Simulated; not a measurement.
## KI: band gap against strain

KI (rock salt, Fm-3m, 46.315 Å³/atom at rest, cube axes along x, y and z) under a strain ε along a cube axis (axis z), the other axes held. PBE in a plane-wave DFT program (PAW, default set), 420 eV, 8×8×8 Γ-centred mesh, Fermi-Dirac smearing 0.05 eV; ions are relaxed within the symmetry of each cell. Gaps are the smallest over the k-mesh and a band path, without spin-orbit coupling; in all rows the valence edge lies at Γ and the conduction edge at Γ.

Here s stands for strain and Eg for gap.

| strain (%) | gap (eV) |
|---|---|
| 0.00 | 3.855 |
| 0.50 | 3.845 |
| 1.00 | 3.834 |
| 1.50 | 3.823 |
| 3.00 | ? |

Task: Fit Eg against s with a straight line, and predict the withheld value at s = 3.00.

Result: Means: s 0.75000, Eg 3.8393. About the means, the sum of products is -0.026750 and the sum of squares of s is 1.2500; the slope is their ratio. Least squares gives Eg = 3.8553 - 0.02140·s. Residuals (row less fit): -0.0003, 0.0004, 0.0001, -0.0002; standard error 0.0004 (degrees of freedom: 2). Over these rows the gap moves by -2.1 ± 0.03 eV per unit strain. At the withheld row, Eg = 3.8553 - 0.02140 × 3.0 = 3.7911 eV. The calculation gives 3.791 eV, which the fit meets to the printed digits. The row lies outside the fitted rows, so this is an extrapolation. The fitted rows scatter only by rounding.

Spin-orbit coupling is left out, which can shift this property for KI. Rows are the converged runs of the series near zero and its far end; series whose fitted rows scatter by over a few per cent of the range, as at a crossing or softening among them, aren't shown in this form. Most that stay on the fit to the last digits aren't either.
